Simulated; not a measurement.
Take Ge in the diamond structure (space group Fd-3m, No. 227; a = 5.7622 Å) as the base. Axes: x, y, z lie along the cube axes.

All numbers come from Kohn–Sham DFT with the PBE functional, run with PAW and 420 eV plane waves, no spin-orbit coupling, earlier PAW set.

Strains are applied to the cell and any free atomic positions relax; under biaxial strain the out-of-plane vector relaxes too.

One change was made to it. Results:

```json
[
 {"quantity": "band gap", "base": "zero", "after": "0.41 eV"},
 {"quantity": "pressure", "base": "0.0 GPa", "after": "12.8 GPa"}
]
```

**Question.** What was done to the base?
A. isotropic strain −0.37 %
B. uniaxial strain ε_zz = +0.54 %
C. biaxial strain −4.24 %, plane normal [110], relaxed out of plane
D. isotropic strain −4.93 %

**Answer.** D, isotropic strain −4.93 %. For comparison, the band gap in the other runs: biaxial strain −4.24 %, plane normal [110], relaxed out of plane gives zero; isotropic strain −0.37 % gives zero; uniaxial strain ε_zz = +0.54 % gives zero.

Stability against distortions was not tested. A zero or small gap of Ge can be the functional's error rather than a property of the material.
